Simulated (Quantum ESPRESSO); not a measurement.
**Worked example: self-consistent single point of VFe3 (I4mm, 4 atoms in the cell) in Quantum ESPRESSO**

Method of the run: LDA (PZ), PSlibrary PAW (LDA) pseudopotentials (plane waves; Quantum ESPRESSO).

The input file:

```fortran
&control
  calculation = 'scf',
  prefix = 'vfe3',
  outdir = './tmp/',
  pseudo_dir = './',
  tprnfor = .true.,
  tstress = .true.,
/
&system
  ibrav = 0,
  nat = 4,
  ntyp = 2,
  ecutwfc = 55,
  ecutrho = 660,
  occupations = 'smearing',
  smearing = 'gauss',
  degauss = 0.0073499,
  nspin = 2,
  starting_magnetization(1) = 0.154,
  starting_magnetization(2) = 0.500,
/
&electrons
  conv_thr = 1e-10,
  mixing_beta = 0.4,
/
ATOMIC_SPECIES
V     50.9415  V.pz-spn-kjpaw_psl.1.0.0.UPF
Fe    55.8450  Fe.pz-n-kjpaw_psl.1.0.0.UPF
ATOMIC_POSITIONS angstrom
V     0.0000000000    0.0000000000    2.9326463428
Fe    0.0000000000    2.0334570000    1.4413220000
Fe    2.0334570000    0.0000000000    1.4413220000
Fe    0.0000000000    0.0000000000    0.0000000000
K_POINTS automatic
5 5 5  0 0 0
CELL_PARAMETERS angstrom
  -2.0334570000     2.0334570000     2.8826440000
   2.0334570000    -2.0334570000     2.8826440000
   2.0334570000     2.0334570000    -2.8826440000
```

Log, with long lists cut:

```
     file V.pz-spn-kjpaw_psl.1.0.0.UPF: wavefunction(s)  3P 3D renormalized
     file Fe.pz-n-kjpaw_psl.1.0.0.UPF: wavefunction(s)  4S 4P 3D renormalized
     Message from routine setup:
     using ibrav=0 with symmetry is DISCOURAGED, use correct ibrav instead
     G-vector sticks info
     --------------------
     sticks:   dense  smooth     PW     G-vecs:    dense   smooth      PW
     Sum        3125    1041    305                92265    17733    2891

     bravais-lattice index     =            0
     lattice parameter (alat)  =       7.6946  a.u.
     unit-cell volume          =     321.7493 (a.u.)^3
     number of atoms/cell      =            4
     number of atomic types    =            2
     number of electrons       =        37.00
     number of Kohn-Sham states=           23
     kinetic-energy cutoff     =      55.0000  Ry
     charge density cutoff     =     660.0000  Ry
     scf convergence threshold =      1.0E-10
     mixing beta               =       0.4000
     number of iterations used =            8  plain     mixing
     Exchange-correlation= SLA  PZ   NOGX NOGC
                           (   1   1   0   0   0   0   0)

     crystal axes: (cart. coord. in units of alat)
               a(1) = (  -0.499400   0.499400   0.707954 )
               a(2) = (   0.499400  -0.499400   0.707954 )
               a(3) = (   0.499400   0.499400  -0.707954 )

     reciprocal axes: (cart. coord. in units 2 pi/alat)
               b(1) = (  0.000000  1.001201  0.706261 )
               b(2) = (  1.001201  0.000000  0.706261 )
               b(3) = (  1.001201  1.001201  0.000000 )

     ./V.pz-spn-kjpaw_psl.1.0.0.UPF
     Pseudo is Projector augmented-wave + core cor, Zval = 13.0
     Shape of augmentation charge: PSQ
     Using radial grid of 1181 points,  6 beta functions with:
     Q(r) pseudized with 0 coefficients

     ./Fe.pz-n-kjpaw_psl.1.0.0.UPF
     Pseudo is Projector augmented-wave + core cor, Zval =  8.0
     Shape of augmentation charge: PSQ
     Using radial grid of 1191 points,  6 beta functions with:
     Q(r) pseudized with 0 coefficients

     atomic species   valence    mass     pseudopotential
     V                13.00    50.94150     V ( 1.00)
     Fe                8.00    55.84500     Fe( 1.00)

     Starting magnetic structure
     atomic species   magnetization
     V               0.154
     Fe              0.500

      8 Sym. Ops. (no inversion) found

   Cartesian axes

     site n.     atom                  positions (alat units)
         1        V      tau(   1) = (   0.0000000   0.0000000   0.7202339  )
         2        Fe     tau(   2) = (   0.0000000   0.4994004   0.3539769  )
         3        Fe     tau(   3) = (   0.4994004   0.0000000   0.3539769  )
         4        Fe     tau(   4) = (   0.0000000   0.0000000   0.0000000  )

     number of k points=    18  Gaussian smearing, width (Ry)=  0.0073
                       cart. coord. in units 2pi/alat
        k(    1) = (   0.0000000   0.0000000   0.0000000), wk =   0.0080000
        k(    2) = (   0.2002401   0.2002401   0.0000000), wk =   0.0320000
        k(    3) = (   0.4004803   0.4004803   0.0000000), wk =   0.0320000
   [... 15 lines left out ...]

     Dense  grid:    92265 G-vectors     FFT dimensions: (  64,  64,  64)

     Smooth grid:    17733 G-vectors     FFT dimensions: (  40,  40,  40)

     Initial potential from superposition of free atoms

     starting charge      36.9980, renormalised to      37.0000

     Self-consistent Calculation

     iteration #  1     ecut=    55.00 Ry     beta= 0.40
     Davidson diagonalization with overlap
     ethr =  1.00E-02,  avg # of iterations =  2.0

     total energy              =    -621.69215268 Ry
     estimated scf accuracy    <       0.42813691 Ry

     total magnetization       =     7.20 Bohr mag/cell
     absolute magnetization    =     7.20 Bohr mag/cell

     iteration #  2     ecut=    55.00 Ry     beta= 0.40
     Davidson diagonalization with overlap
     ethr =  1.16E-03,  avg # of iterations =  5.8

     total energy              =    -621.66813062 Ry
     estimated scf accuracy    <       2.08405862 Ry

     total magnetization       =     5.76 Bohr mag/cell
     absolute magnetization    =     5.80 Bohr mag/cell

     iteration #  3     ecut=    55.00 Ry     beta= 0.40
     Davidson diagonalization with overlap
     ethr =  1.16E-03,  avg # of iterations =  3.0

     total energy              =    -621.79494258 Ry
     estimated scf accuracy    <       0.33852217 Ry

     total magnetization       =     6.26 Bohr mag/cell
     absolute magnetization    =     6.28 Bohr mag/cell

   [... 26 blocks of this kind left out ...]

     iteration # 30     ecut=    55.00 Ry     beta= 0.40
     Davidson diagonalization with overlap
     ethr =  3.15E-13,  avg # of iterations = 11.7

     total energy              =    -621.94330050 Ry
     estimated scf accuracy    <          9.8E-10 Ry

     total magnetization       =     4.99 Bohr mag/cell
     absolute magnetization    =     6.40 Bohr mag/cell

     iteration # 31     ecut=    55.00 Ry     beta= 0.40
     Davidson diagonalization with overlap
     ethr =  3.15E-13,  avg # of iterations =  5.3

     Magnetic moment per site  (integrated on atomic sphere of radius R)
     atom   1 (R=0.250)  charge= 10.9482  magn= -0.5196
     atom   2 (R=0.250)  charge=  6.4965  magn=  1.6053
     atom   3 (R=0.250)  charge=  6.4965  magn=  1.6053
     atom   4 (R=0.250)  charge=  6.4320  magn=  2.4163

     End of self-consistent calculation

 ------ SPIN UP ------------

          k = 0.0000 0.0000 0.0000 (  2229 PWs)   bands (ev):

   -49.5345 -23.7078 -23.7044 -23.7044   5.7361   9.4137   9.4151  10.8305
    10.8309  10.8309  11.0057  11.0144  11.0144  12.2790  12.2790  12.2798
    12.9101  12.9161  13.3395  13.3471  15.0649  15.0649  15.0678

          k = 0.2002 0.2002 0.0000 (  2217 PWs)   bands (ev):

   -49.5342 -23.7083 -23.7080 -23.7048   6.5358   9.7422   9.7663  10.2154
    10.4155  10.6969  10.6991  11.6220  11.6277  12.3035  12.3933  12.3969
    12.6505  13.0121  13.3177  13.3302  14.3829  14.3975  14.9236

   [... 16 blocks of this kind left out ...]

 ------ SPIN DOWN ----------

          k = 0.0000 0.0000 0.0000 (  2229 PWs)   bands (ev):

   -50.0300 -24.1932 -24.1914 -24.1914   5.9206  10.4034  10.4035  11.8041
    11.8070  11.8070  11.9916  12.0024  12.0024  13.2521  13.2521  13.2600
    15.0079  15.0176  15.0736  15.0794  15.7488  15.7664  16.1075

          k = 0.2002 0.2002 0.0000 (  2217 PWs)   bands (ev):

   -50.0297 -24.1950 -24.1935 -24.1918   6.7251  10.6534  10.8061  11.0512
    11.3576  11.7678  11.7708  12.6908  12.6913  13.2367  13.2449  13.4973
    14.5641  15.0278  15.0601  15.1387  15.2932  15.3174  15.5541

   [... 16 blocks of this kind left out ...]

     the Fermi energy is    14.0415 ev

!    total energy              =    -621.94330050 Ry
     estimated scf accuracy    <          1.2E-11 Ry
     smearing contrib. (-TS)   =      -0.00096083 Ry
     internal energy E=F+TS    =    -621.94233967 Ry

     The total energy is F=E-TS. E is the sum of the following terms:
     one-electron contribution =     -35.51638496 Ry
     hartree contribution      =      56.67403397 Ry
     xc contribution           =    -110.84178255 Ry
     ewald contribution        =    -235.33081286 Ry
     one-center paw contrib.   =    -296.92739326 Ry

     total magnetization       =     4.99 Bohr mag/cell
     absolute magnetization    =     6.40 Bohr mag/cell

     convergence has been achieved in  31 iterations

     Forces acting on atoms (cartesian axes, Ry/au):

     atom    1 type  1   force =     0.00000000    0.00000000   -0.01154845
     atom    2 type  2   force =     0.00000000    0.00000000    0.00287735
     atom    3 type  2   force =     0.00000000    0.00000000    0.00287735
     atom    4 type  2   force =     0.00000000    0.00000000    0.00579375

     Total force =     0.013546     Total SCF correction =     0.000000

          total   stress  (Ry/bohr**3)                   (kbar)     P=     -217.35
  -0.00147321  -0.00000000  -0.00000000         -216.72       -0.00       -0.00
   0.00000000  -0.00147321   0.00000000            0.00     -216.72        0.00
  -0.00000000   0.00000000  -0.00148615           -0.00        0.00     -218.62

   JOB DONE.
```

The run converged in 31 iterations.

The starting cell comes from a database of computed structures (which also holds hypothetical and non-ambient phases and stackings), without a prior relaxation at this level. Its lattice was rescaled by up to half a per cent. One atom was moved a little off its site on purpose. The magnetic order is the one reached from the typed start; others were not searched systematically. With a pressure of about -22 GPa the cell is away from its equilibrium volume at this level.

Cost on one core of a shared machine: roughly 5 min.
